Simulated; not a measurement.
Consider this model of amorphous Hf10Si10O40 on rock-salt TiN (001). The first 72 atoms are the crystal; the cell repeats, so the film has two interfaces. The lateral cell is the crystal's; the film's thickness and make-up were set by hand, and it can trade atoms with the crystal's faces. No test for moments was run.

The film was packed at random, melted and quenched on the CHGNet potential while the crystal's atoms were held, annealed with the faces free, and all was then relaxed with DFT. O and N atoms were pushed apart under 1.9 Å during the dynamics, to hinder bonds among them. The hot cell started wider than the set density and was brought back towards it in steps. It is the lowest in DFT energy of 8 quenches. It is a model cell: composition and starting density were chosen by hand. No dispersion term was used.

```
CELL_PARAMETERS angstrom
      9.00904     0.00000     0.00000
      0.00000     9.00904     0.00000
      0.00000     0.00000    19.69500
ATOMIC_POSITIONS crystal
  N  0.02253 0.00872 0.01753
  N  0.01888 0.33955 0.01774
  N  0.02209 0.67379 0.00895
  N  0.36202 0.01235 0.01013
  N  0.35904 0.34389 0.01988
  N  0.35927 0.67403 0.01741
  N  0.68886 0.00581 0.02294
  N  0.69172 0.34215 0.01960
  N  0.68836 0.66983 0.01907
  N  0.18942 0.17271 0.12342
  N  0.18899 0.50671 0.12275
  N  0.18935 0.84126 0.12442
  N  0.52235 0.17272 0.12624
  N  0.52304 0.50615 0.12536
  N  0.52276 0.84013 0.12473
  N  0.85643 0.17219 0.12507
  N  0.85628 0.50587 0.12388
  N  0.85639 0.83949 0.12385
  N  0.02142 0.00521 0.23383
  N  0.02145 0.33859 0.23385
  N  0.02293 0.67239 0.23107
  N  0.35566 0.00495 0.23223
  N  0.35494 0.33911 0.23338
  N  0.35520 0.67195 0.23425
  N  0.68899 0.00466 0.23601
  N  0.68882 0.33653 0.23623
  N  0.68915 0.67152 0.23589
  N  0.18717 0.17349 0.33818
  N  0.18736 0.50473 0.33590
  N  0.18829 0.83507 0.34662
  N  0.51797 0.16892 0.34371
  N  0.52323 0.50514 0.33919
  N  0.52323 0.83416 0.34062
  N  0.85647 0.16879 0.34768
  N  0.85540 0.50527 0.33615
  N  0.85461 0.83586 0.33876
  Ti 0.18312 0.18332 0.01963
  Ti 0.19803 0.50752 0.01823
  Ti 0.19356 0.84620 0.01679
  Ti 0.53216 0.18453 0.02033
  Ti 0.52163 0.50929 0.02599
  Ti 0.52880 0.83277 0.02251
  Ti 0.85947 0.16562 0.00844
  Ti 0.84973 0.49852 0.02495
  Ti 0.84960 0.84314 0.01980
  Ti 0.02247 0.00670 0.12612
  Ti 0.02178 0.33605 0.12612
  Ti 0.02670 0.67651 0.12075
  Ti 0.35518 0.00608 0.11995
  Ti 0.35440 0.33869 0.12703
  Ti 0.35282 0.67591 0.12702
  Ti 0.69088 0.00827 0.12869
  Ti 0.69122 0.33401 0.12860
  Ti 0.68971 0.67525 0.12731
  Ti 0.18851 0.17096 0.23086
  Ti 0.18788 0.50560 0.23028
  Ti 0.18956 0.84145 0.23631
  Ti 0.51961 0.17003 0.23593
  Ti 0.52326 0.50518 0.23188
  Ti 0.52182 0.83804 0.23233
  Ti 0.85653 0.17054 0.23735
  Ti 0.85531 0.50487 0.23016
  Ti 0.85618 0.83773 0.23117
  Ti 0.02459 0.00555 0.34031
  Ti 0.02372 0.34386 0.33811
  Ti 0.01968 0.67119 0.33728
  Ti 0.35072 0.00102 0.34037
  Ti 0.34615 0.34059 0.33701
  Ti 0.36202 0.66760 0.33980
  Ti 0.68785 0.99110 0.33927
  Ti 0.68636 0.34666 0.34289
  Ti 0.69227 0.66846 0.34060
  Hf 0.79882 0.66991 0.72830
  Hf 0.86693 0.17059 0.46018
  Hf 0.65219 0.98683 0.57342
  Hf 0.04385 0.70064 0.90313
  Hf 0.36569 0.02104 0.90666
  Hf 0.18462 0.84270 0.46003
  Hf 0.49794 0.17189 0.45260
  Hf 0.09777 0.51263 0.62685
  Hf 0.67635 0.63101 0.56007
  Hf 0.44973 0.51403 0.73069
  Si 0.58367 0.35070 0.59808
  Si 0.91867 0.54276 0.47475
  Si 0.69513 0.21262 0.87181
  Si 0.68699 0.80347 0.85265
  Si 0.00441 0.84106 0.61039
  Si 0.90804 0.42687 0.80236
  Si 0.72251 0.04672 0.73936
  Si 0.95869 0.15591 0.64043
  Si 0.34191 0.50077 0.49273
  Si 0.21184 0.36277 0.85658
  O  0.02892 0.66595 0.44099
  O  0.52640 0.18783 0.56041
  O  0.26995 0.57280 0.68706
  O  0.82883 0.79652 0.90537
  O  0.97453 0.37450 0.45131
  O  0.85159 0.14669 0.57147
  O  0.62406 0.99593 0.67577
  O  0.63482 0.65690 0.80729
  O  0.17182 0.50527 0.90740
  O  0.19917 0.85797 0.90363
  O  0.06289 0.30001 0.64294
  O  0.23238 0.20461 0.89806
  O  0.33910 0.65563 0.44950
  O  0.13248 0.78789 0.55895
  O  0.86491 0.14020 0.71225
  O  0.82930 0.83714 0.58348
  O  0.94473 0.60549 0.81816
  O  0.83138 0.13946 0.91332
  O  0.68417 0.02518 0.46557
  O  0.62721 0.63164 0.66982
  O  0.99197 0.71556 0.67265
  O  0.68233 0.31014 0.44295
  O  0.34885 0.99914 0.44848
  O  0.54495 0.80618 0.55374
  O  0.35504 0.35185 0.44481
  O  0.85233 0.45404 0.72404
  O  0.77179 0.88933 0.78200
  O  0.20346 0.48046 0.54323
  O  0.02424 0.00595 0.44842
  O  0.76580 0.37646 0.84952
  O  0.48795 0.49122 0.54474
  O  0.53809 0.19372 0.91366
  O  0.54254 0.87880 0.88766
  O  0.35417 0.41022 0.81021
  O  0.64106 0.13973 0.79860
  O  0.91070 0.54805 0.55972
  O  0.05578 0.00190 0.63947
  O  0.74784 0.60916 0.46083
  O  0.06089 0.33412 0.81003
  O  0.49345 0.34726 0.67239
```

The numbers are results of PBE, scalar-relativistic without spin-orbit coupling (plane waves to 420 eV, PAW), not measurements. Sampling: a 3×3×1 Γ-centred mesh; Fermi-Dirac width 0.1 eV; no spin polarisation. On the 2D mesh stress components reach 2.5 GPa and force components 0.10 eV/Å. The crystal spans z = 0.2 to 6.8 Å (c = 19.7 Å).

The simulated quench (nominally 450 K/ps over its main leg) is rapid and tends to freeze in more defects than a deposited or slowly cooled glass has. Values belong to this one cell and scatter from quench to quench.

log10 of the states by slice (weights in the atoms' Voronoi cells, binned by the atoms' height, so slices without atoms are blank; states per eV and 1 Å slice, plus 0.01; Gaussian width 0.15 eV), x = z in Å, y = E - EF in eV:

```
|90909090562645645560|
|90909090563646745560|
|90909090562534634460|
|90808090451312323460|
|90808090450301113350|
|80808080440200102350|
|80808080440200002350|
|80808080440200002350|
|80808080440200002350|
|70707070330100001240|
|70707070331301001240|
|70707070334614201240|
|60707060334715302130|
|70707060332402101130|
|60606060320100000130|
|50605050320000000120|
|50404050210000000010|
|60505060430200001130|
|70607070652312113350|
|80707080764523224460|
|80708080875756535570|
|90808090876868657670|
|90808090876878657670|
|90808090876878768670|
|90809090876878768770|
|90909090876878768780|
|90909090876867767780|
|90909090876877667780|
|90909090876878767780|
|80909080876878767780|
|80808080886878767780|
|80808080876878767780|
```
Scale: ten equal steps from -2.000 (start of '0') to 1.439 (end of '9'), in the order '0123456789'; x runs from 0.492 to 19.2, y from -6.00 (bottom) to 1.75 (top).

The crystal has no gap. Summed from the Fermi level, the states in the middle of the film pass 0.03 per atom as follows. Filled states set in 1.2 eV below the Fermi level and empty ones 1.4 eV above. These are onsets in a thin model, which defect states and tails from the crystal can set; they aren't measured barriers. The first filled states in the film are gap states: its filled states pass 0.2 per atom only at -3.5 eV. Semilocal gaps of insulators fall short by up to several eV, and these onsets with them.
